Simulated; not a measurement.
Pressure series in Co2P

Base system: Co$_{2}$P (space group P-62m, No. 189; a = 5.656 Å, c = 3.360 Å; ferromagnetic; a cell from a computed database, its experimental status unchecked).

Cell and atoms are relaxed at each pressure.

All numbers come from PBEsol (PAW; 420 eV plane waves; no spin-orbit coupling).

```
pressure (GPa)  volume per atom (Å³/atom)
--------------  -------------------------
0                                  10.341
0.3                                10.329
0.7                                10.313
1.5                                     ?
3                                  10.223
5                                  10.149
7.5                                10.060
10                                  9.975
```

Task: Fit the third-order Birch–Murnaghan form P(V) = (3B₀/2)[(V₀/V)^(7/3) − (V₀/V)^(5/3)]·[1 + (3/4)(B₀′ − 4)((V₀/V)^(2/3) − 1)] (squares taken in P) to the rows shown and predict the withheld row.

Result: Least squares on the printed values gives V₀ = 10.341 Å³/atom, B₀ = 255 GPa, B₀′ = 4.7; this predicts 10.281 Å³/atom, and the run gives 10.281 Å³/atom, in agreement.

The magnetic state is the one reached from the starting moments; the real material's order can differ, and small cells can't hold many antiferromagnetic ones. Load acts through the strain it causes; cell and atoms are relaxed under it. No phonon test of stability was made. No other phases were tried under pressure.
